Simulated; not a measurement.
The starting structures come from a database of crystals and need not be the phases stable at ambient conditions.

Tunnelling through a barrier is set by its complex band structure: the current falls as exp(−2κd) with the smallest κ.

```
CELL_PARAMETERS angstrom
      6.46454     0.00000     0.00000
      2.09604     6.11530     0.00000
      2.18425    -3.05765     3.75768
ATOMIC_POSITIONS crystal
  Ga 0.50000 0.50000 0.00000
  Ga 0.75000 0.75000 0.50000
  Cu 0.25000 0.25000 0.50000
  Cu 0.00000 0.00000 0.00000
  S  0.12500 0.62500 0.50018
  S  0.87518 0.37482 0.99982
  S  0.62500 0.12500 0.49982
  S  0.37482 0.87518 0.00018
```

The cell is taken as given.

Transport runs along the normal of the first two printed cell vectors, the (110) plane of the conventional cell.

The gap is the functional's own, uncorrected, and κ follows it; spin-orbit coupling is left out. Mid-gap means the computed energy nearest the middle.

Q: Predict the band gap and the smallest decay constant κ at mid-gap from the program with r2SCAN.

A: Gap 1.25 eV on a 8×8×8 mesh; κ = 0.125 1/Å, at the zone centre.
